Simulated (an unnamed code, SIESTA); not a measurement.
# One structure in several programs: Ta2N (P-3m1, 3 atoms in the cell)

Self-consistent single point.

```
Ta2N
1.0
    3.10632     0.00000     0.00000
   -1.55316     2.69015     0.00000
    0.00000     0.00000     4.85961
Ta N
2 1
Direct
  0.66667   0.33333   0.74529
  0.33333   0.66667   0.25471
  0.00000   0.00000   0.00000
```

Shared settings, as the unnamed code writes them: kpoints.mp_grid.grid = 12 12 7; magnetization.spin_orbit = true; scf.occupations.method = gaussian; scf.occupations.width = 0.05 eV. Potentials and cutoffs stand in the table.

| code | model | pressure (GPa) | largest force (eV/Å) | cutoff |
|---|---|---|---|---|
| unnamed code | PBE with spin-orbit coupling, default PAW files | -0.22 without the Pulay correction for the finite cutoff, 0.06 with it | 0.091 | default |
| SIESTA | GGA PBE with spin-orbit coupling, numerical atomic orbitals DZP, PseudoDojo PBE fully relativistic norm-conserving potentials (rewritten from UPF to PSML) | – | 0.545 | grid 400 Ry |

A dash marks a value that a program does not give, or that is left out as unsure.

The spread over the programs that give each value: largest force within 0.454 eV/Å.

SIESTA uses small atom-centred bases, whose incompleteness enters pressures, forces and empty levels differently from a plane-wave cutoff.

The starting cell comes from a database of computed structures (which also holds hypothetical and non-ambient phases and stackings), without a prior relaxation at this level. Its lattice was rescaled by a random factor within 2.5 % of one.

Left out of this page: Elk (not drawn, or without a comparable value).

Keys are those of the unnamed code.
